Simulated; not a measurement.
## BaTiO3 (space group Amm2, No. 38)

```xyz
5
Lattice="3.9497 0.0000 0.0000 0.0000 2.8286 2.8389 0.0000 -2.8286 2.8389" Properties=species:S:1:pos:R:3 pbc="T T T"
Ba     0.0000     0.0000     0.0209
Ti     1.9748     0.0000     2.9325
O      1.9748     1.3891     4.1780
O      1.9748    -1.3891     4.1780
O      0.0000     0.0000     2.7709
```

Computed with PBEsol (PAW, no spin-orbit coupling). k-mesh 8×8×8 (Γ-centred); smearing 0.05 eV (Fermi–Dirac).

| Quantity | Value |
|---|---|
| Volume per atom | 12.69 Å³ |
| Density | 6.10 g/cm³ |
| Band gap | 2.15 eV, indirect, E₀ → Γ |
| Electron mass | 0.46 mₑ along a, 1.1 mₑ along b, 0.76 mₑ along c |
| Hole mass | 0.84 mₑ along a, 1.4 mₑ along b, 2.8 mₑ along c |
| Lowest conduction-band minima above the VBM | Γ 2.15 eV |
| Total energy | -2005.497 eV/atom (σ→0; compares only within this code and set-up) |

Effective masses come from finite differences of ±0.01 Å⁻¹. Whether these cells are dynamically stable was not tested. The final runs are not spin-polarised. This is not the structure that BaTiO3 has at room temperature and ambient pressure.
